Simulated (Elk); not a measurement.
A working Elk input for Pd (Fm-3m, 1 atom in the cell) (DFT, PBE, all-electron FP-LAPW, Elk's shipped species files, APW+lo basis with extra local orbitals):

```
tasks
  0

xctype
  20

spinpol
  .true.

reducebf
  0.7

rgkmax
  7.5

gmaxvr
  16.0

nxlo
  2

lorbcnd
  .true.

rmtscf
  0.96

lmaxi
  3

nempty
  8

swidth
  0.00499791

maxscl
  100

avec
    0.0000000000    3.7383242499    3.7383242499
    3.7383242499    0.0000000000    3.7383242499
    3.7383242499    3.7383242499    0.0000000000

atoms
  1
  'Pd.in'
  1
  0.0000000000  0.0000000000  0.0000000000    0.0 0.0 -0.25

ngridk
  10 10 10
```

The run converged in 18 iterations: free energy E − TS -137340.4203 eV; Fermi level (on the code's own zero) 7.68 eV; size of the cell's spin moment 0.00 μB. Each of these slips is then made, one at a time:

(1)
```diff
-  0
+  1
```

(2)
```diff
+
+lmaxapw
+  5
+
+lmaxo
+  6
```

Q: What happens in each case?

A: 
(1) Task 1 resumes a self-consistent ground-state run from a saved density, and there is none. The program stopped before any SCF iteration, with the message: Error(readstate): error opening STATE.OUT.

(2) Angular cutoffs in an order that the program does not allow or that is too low. The program stopped before any SCF iteration, with the message: Error(init0): lmaxo > lmaxapw : 6 5.

The starting cell comes from a database of computed structures (which also holds hypothetical and non-ambient phases and stackings), without a prior relaxation at this level. Its lattice was rescaled by a random factor within 2.5 % of one. The starting moments vanished: the run ended non-magnetic. Values depend on the basis (sphere radii, cutoffs, local orbitals), which need not be converged.

Left out of this page: 3 runs of the series outside the window shown, repeating another row's setting, or not comparable.
